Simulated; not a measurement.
## hcp Ti (0 0 1) on Si0.75Ge0.25, ordered (1 1 1), P on 4 of 4 substrate sites at each interface (film strained to the substrate, started from cuts of the bulks and a machine-learned relaxation; slabs Ge8P8Si24 and Ti28, which can lie off the formulas)

A periodic stack without vacuum, hcp Ti (0 0 1) on Si0.75Ge0.25, ordered (1 1 1), P on 4 of 4 substrate sites at each interface (film strained to the substrate, started from cuts of the bulks and a machine-learned relaxation; slabs Ge8P8Si24 and Ti28, which can lie off the formulas): substrate slab Ge8P8Si24, film Ti28, surface cells [[0, 1], [-2, 0]] and [[-3, -1], [-2, -3]], film strained by +0.6 and +0.6 %, outermost planes Si/GeSi and Ti/Ti as cut, which need not be the usual terminations and can put a slab off its formula.

The start was prepared with a machine-learned potential, and the result is one local minimum, with the in-plane cell held and forces under 0.04 eV/Å; the film can end far from its bulk form.

All values below come from PBE (plane waves to 420 eV, PAW). No spin–orbit coupling; the runs are not spin-polarised; PBE gaps are too small against experiment. Its k-point mesh 4×4×1, Fermi–Dirac width 0.05 eV.

interface area: 53.0 Å²
period: 23.80 Å
heights between the nearest atoms of the two slabs at the two interfaces: 0.17 and -1.39 Å
P–Ti contacts across the interfaces within 1.22 times the sum of covalent radii: 40, mean 2.58 Å
Si–Ti contacts across the interfaces within 1.22 times the sum of covalent radii: 17, mean 2.74 Å
Ge–Ti contacts across the interfaces within 1.22 times the sum of covalent radii: 5, mean 2.80 Å

```
CELL_PARAMETERS angstrom
      7.82298    -0.00480    -0.15161
      3.90915     6.76618    -0.39566
     -0.76677    -1.68643    23.92764
ATOMIC_POSITIONS crystal
  Ge 0.12873 0.33926 0.07252
  Ge 0.10490 0.69538 0.07487
  Ge 0.36193 0.69465 0.20648
  Ge 0.36049 0.20119 0.20951
  Ge 0.69857 0.07747 0.33796
  Ge 0.68727 0.57449 0.33840
  Ge 0.00571 0.48482 0.46882
  Ge 0.02121 0.98225 0.47893
  P  0.38879 0.78591 0.58138
  P  0.27234 0.32452 0.58830
  Si 0.43379 0.34530 0.07671
  Si 0.53392 0.80355 0.07410
  P  0.66481 0.96458 0.03751
  P  0.78542 0.29128 0.00345
  P  0.18512 0.52041 0.95155
  P  0.26101 0.92884 0.99389
  Si 0.86140 0.68981 0.20563
  Si 0.86740 0.18731 0.19787
  Si 0.03457 0.34730 0.16926
  Si 0.02997 0.83780 0.17168
  Si 0.52812 0.85354 0.17391
  Si 0.53136 0.34581 0.17108
  Si 0.18593 0.08682 0.33830
  Si 0.18948 0.58811 0.34157
  Si 0.35212 0.74076 0.30715
  Si 0.35628 0.24168 0.31032
  Si 0.86431 0.22887 0.29935
  Si 0.86217 0.72706 0.30602
  Si 0.51408 0.45462 0.47751
  Si 0.51516 0.96566 0.46572
  Si 0.69090 0.11822 0.43969
  Si 0.66954 0.61685 0.44014
  Si 0.18907 0.63135 0.44177
  Si 0.18145 0.13184 0.43789
  P  0.83711 0.02221 0.63080
  P  0.80753 0.44298 0.60419
  Si 0.95305 0.59710 0.56712
  Si 0.05093 0.06757 0.58075
  Si 0.53334 0.97361 0.56328
  Si 0.49826 0.44013 0.57757
  Ti 0.92751 0.23833 0.68855
  Ti 0.51022 0.27748 0.67011
  Ti 0.70465 0.81741 0.64746
  Ti 0.30731 0.06465 0.65610
  Ti 0.55856 0.60348 0.68272
  Ti 0.16721 0.72739 0.63806
  Ti 0.05023 0.48920 0.67215
  Ti 0.64003 0.36917 0.77364
  Ti 0.23155 0.59798 0.76146
  Ti 0.54819 0.04651 0.75837
  Ti 0.16522 0.28985 0.76831
  Ti 0.29442 0.89960 0.75517
  Ti 0.90918 0.94672 0.73379
  Ti 0.83546 0.65222 0.76507
  Ti 0.97017 0.16665 0.83530
  Ti 0.40058 0.37268 0.86224
  Ti 0.76143 0.96885 0.86204
  Ti 0.35410 0.06262 0.85914
  Ti 0.57337 0.68786 0.83611
  Ti 0.22289 0.78544 0.88834
  Ti 0.94687 0.54418 0.87947
  Ti 0.69001 0.43052 0.91467
  Ti 0.51786 0.21189 0.96917
  Ti 0.56907 0.84273 0.94323
  Ti 0.10147 0.22485 0.95111
  Ti 0.43275 0.58701 0.00808
  Ti 0.95079 0.90401 0.98347
  Ti 0.85139 0.57862 0.01009
```
